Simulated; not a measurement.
NiAs-type CoSb, treated with RPBE (plane waves, PAW).

Run with plane-wave cutoff 520 eV, 18×18×12 k mesh (along the axes of the cell as run), Fermi–Dirac smearing 0.05 eV, no spin polarisation, scalar-relativistic PAW data made under PBE.

Computed at the level's own relaxed cell.

Estimate the c axis length, lattice constant a, pressure derivative B′ of the bulk modulus and volume per atom that the calculation returns.


c axis length: 5.233 Å
lattice constant a: 3.911 Å
pressure derivative B′ of the bulk modulus: 4.9
volume per atom: 17.33 Å³/atom

The run finds no gap.

Note: the bulk modulus comes from volumes at which shape and atoms were relaxed.

Spin–orbit coupling is not included.
